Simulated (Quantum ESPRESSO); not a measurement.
## Convergence study of the plane-wave cutoff for KF (I4mm, 2 atoms in the cell)

```yaml
crystal:
  lattice:
    - [0.00000, 2.68838, 2.68838]
    - [2.68838, 0.00000, 2.68838]
    - [2.68838, 2.68838, 0.00000]
  atoms:
    - { symbol: K, position: [0.00930, 0.00930, 0.99070] }
    - { symbol: F, position: [0.50000, 0.50000, 0.50000] }
```

Computed with PBE, PseudoDojo standard norm-conserving (PBE) pseudopotentials (plane waves; Quantum ESPRESSO).

Base settings: ecutwfc = 85 Ry; occupations = smearing; smearing = fermi-dirac; degauss = 0.0036749 Ry; potentials = {K: K.upf, F: F.upf}; K_POINTS = automatic 3 3 3 0 0 0; conv_thr = 1e-10 Ry; mixing_beta = 0.4.

The second cell is the first with its lattice scaled by 0.98.

The mesh stays at the base's, so the ladder's end is converged at best in this setting alone.

Only quantities that move along the ladder and can be compared are tabulated; the gap is left out on so coarse a mesh.

The count of work is k-points × plane waves × bands × iterations; it is no time. 

The starting cell has typed, rounded lattice constants, without a prior relaxation at this level. Its lattice was rescaled by up to half a per cent. One atom was moved a little off its site on purpose.

```tsv
ecutwfc	free energy less the last step's (meV/atom)	energy of the compressed cell less the first (meV/atom)	pressure (GPa)	largest difference of a force vector from the last step's (eV/Å)	count of work / last
30 Ry	7764.58	2.36	-131.78	0.014	0.052
34 Ry	5066.81	20.46	-104.19	0.008	0.063
38 Ry	3169.93	9.11	-79.31	0.007	0.073
42 Ry	1860.08	14.56	-56.20	0.013	0.087
47 Ry	940.93	30.02	-35.08	0.011	0.10
51 Ry	499.68	28.34	-21.96	0.004	0.12
59 Ry	120.03	12.50	-6.93	0.001	0.16
68 Ry	17.24	13.07	-0.88	0.000	0.18
76 Ry	2.03	12.60	0.49	0.000	0.23
85 Ry	0.64	12.69	0.71	0.000	0.27
94 Ry	0.56	12.69	0.70	0.000	0.31
102 Ry	0.46	12.69	0.71	0.000	0.35
115 Ry	0.43	12.69	0.71	0.000	0.43
128 Ry	0.34	12.69	0.70	0.000	0.45
149 Ry	0.23	12.69	0.71	0.000	0.62
170 Ry	0.19	12.69	0.71	0.000	0.76
204 Ry	0.00	12.68	0.71	0.000	1.0
```

Coarsest ecutwfc that holds the forces within 0.005 eV/Å of the last step, with all finer ones: 51 Ry, at 0.12 of the last step's count of work; the step before is off by 0.011 eV/Å.

Coarsest ecutwfc that holds the free energy within 5 meV/atom of the last step, with all finer ones: 76 Ry, at 0.23 of the last step's count of work; the step before is off by 17 meV/atom.

Coarsest ecutwfc that holds the pressure within 0.1 GPa of the last step, with all finer ones: 85 Ry, at 0.27 of the last step's count of work; the step before is off by 0.21 GPa.

The energy difference between the two cells stays within 1 meV/atom of the last step's from 59 Ry on, the total only from 85 Ry on: much of the error is common to both cells and cancels.

At the lowest cutoff the pressure lies 132 GPa under the last step's, the usual sign of Pulay stress in an incomplete plane-wave basis.
